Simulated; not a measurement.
N_Ta in epsilon TaN (start: the Ta(1,3-fold) site; 72-site cell, 4×4×4 Γ-centred sampling), charge 0. These are PBE, PAW (plane waves to 420 eV) values and carry that method's errors.

total energy of the defect cell: -361912.3053 eV
total energy of the perfect cell: -371469.2101 eV
μ(N) in N2 molecule in a box, atoms added +1: -384.0131 eV
μ(Ta) in bcc Ta, atoms added −1: -9932.2503 eV
Δμ(N), Ta-rich: -1.915 eV
Δμ(Ta), Ta-rich: -0.411 eV

Q: Work out the formation energy.

A: E_f = E(defect) − E(perfect) − Σ n μ = 9556.905 − (9546.734) = 10.17 eV.
